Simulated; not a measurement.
A structure of TiS2 on TiSe2 (TiSe2 octahedral (1T); TiS2 octahedral (1T); facing atoms over hollows or bridges; layers strained to one cell) off equilibrium:

```xyz
6
Lattice="3.4830 0.0000 0.0000 -1.7415 3.0163 0.0000 0.0000 0.0000 27.0600" Properties=species:S:1:pos:R:3 pbc="T T T"
Se     1.7415     1.0054     9.0000
Ti     0.0000     0.0000    10.5500
Se     0.0000     2.0109    12.1000
S      0.0000     0.0000    15.2000
Ti     1.7415     1.0054    16.6300
S      0.0000     2.0109    18.0600
```

Calculation: PBE+D3(BJ) (plane waves to 420 eV, PAW). Scalar-relativistic, without spin–orbit coupling; the runs are not spin-polarised. Its k-point mesh 15×15×1, Fermi–Dirac width 0.05 eV. A dipole correction is on.

### Question
What forces act on the atoms (eV/Å, in the order given)?

### Answer
| atom | Fx | Fy | Fz |
|---|---|---|---|
| Se1 | 0.000 | 0.000 | -0.178 |
| Ti2 | 0.000 | 0.000 | 0.098 |
| Se3 | 0.000 | 0.000 | 0.170 |
| S4 | 0.000 | 0.000 | 0.458 |
| Ti5 | 0.000 | 0.000 | -0.008 |
| S6 | 0.000 | 0.000 | -0.540 |
